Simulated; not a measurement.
Take CrO₂ in the rutile structure (space group P4_2/mnm, No. 136; a = 4.445 Å, c = 2.921 Å; ferromagnetic) as the base.

(Cell as relaxed with PBE.)

Levels (PAW): PBE (420 eV, spin-orbit coupling left out); r2SCAN (500 eV, no SOC).

Each level relaxes its own structure.

| quantity | PBE | r2SCAN |
|---|---|---|
| volume per atom | 9.62 Å³ | [?] |
| lattice parameter a | 4.445 Å | [?] |
| lattice parameter c | 2.921 Å | [?] |
| band gap | zero | [?] |
| magnetic state | ferromagnetic | [?] |
| largest site moment | 1.75 μB | [?] |

### Question
Predict the r2SCAN column.

### Answer

- volume per atom, r2SCAN: 9.41 Å³
- lattice parameter a, r2SCAN: 4.404 Å
- lattice parameter c, r2SCAN: 2.912 Å
- band gap, r2SCAN: zero
- magnetic state, r2SCAN: ferromagnetic
- largest site moment, r2SCAN: 1.83 μB

PBE's volume per atom lies 0.204 Å³ above r2SCAN's (2.2 %); PBE's lattice parameter a lies 0.041 Å above r2SCAN's (0.9 %); PBE's lattice parameter c lies 0.009 Å above r2SCAN's (0.3 %); PBE's largest site moment lies 0.085 μB below r2SCAN's; the two agree on the band gap and magnetic state. Neither level is exact; r2SCAN is the comparison here, not a measurement.

Whether these cells are dynamically stable was not tested. No Hubbard U is applied and both runs started from ferromagnetic moments, the order that CrO₂ is known to have.
